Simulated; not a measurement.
Thickness series in CdS

Base system: CdS in the wurtzite structure (space group P6_3mc, No. 186; a = 4.1966 Å, c = 6.8302 Å). Axes: x lies along a and z along c of the hexagonal cell.

Free-standing slabs (4 atom(s) a layer) normal to the y axis with 15 Å of vacuum; in-plane cell held at bulk.

Levels (PAW, earlier PAW set): PBE (420 eV, no spin-orbit coupling); r2SCAN (500 eV, no spin-orbit coupling).

The base cell above is that of PBE; each level relaxes its own structures.

```tsv
case	shift of the gap caused by the change, PBE	shift of the gap caused by the change, r2SCAN
1 layer	+0.86 eV	[?]
2 layers	+0.50 eV	+0.39 eV
3 layers	+0.34 eV	[?]
4 layers	+0.25 eV	+0.16 eV
```

Problem. Complete the table.

Solution. 
- 1 layer, shift of the gap caused by the change, r2SCAN: +0.76 eV
- 3 layers, shift of the gap caused by the change, r2SCAN: +0.24 eV

PBE lies above r2SCAN in every row, by 0.09 eV to 0.11 eV. They put the cases in the same order.

Whether these cells are dynamically stable was not tested.
